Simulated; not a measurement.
Base system: GaP in the zinc blende structure (space group F-43m, No. 216; a = 5.506 Å). Axes: x, y, z lie along the cube axes.

Level of theory: PBE (PAW, no spin-orbit coupling).

Free-standing slabs (2 atom(s) a layer) normal to [110] with 15 Å of vacuum; in-plane cell held at bulk.

One change was made to it. Results:

The band gap goes from 1.58 eV to zero; the shortest interatomic distance falls by 0.193 Å, from 2.384 Å to 2.191 Å.

**Question.** Name the change that was made.
A) 7 layers
B) 5 layers
C) 4 layers
D) 1 layer
E) 6 layers

**Answer.** D, 1 layer. For comparison, the band gap in the other runs: 4 layers gives 1.30 eV; 7 layers gives 1.04 eV; 6 layers gives 1.19 eV; 5 layers gives 1.05 eV.

No phonon test of stability was made. All final runs are without spin polarisation. A zero or small gap of GaP can be the functional's error rather than a property of the material.
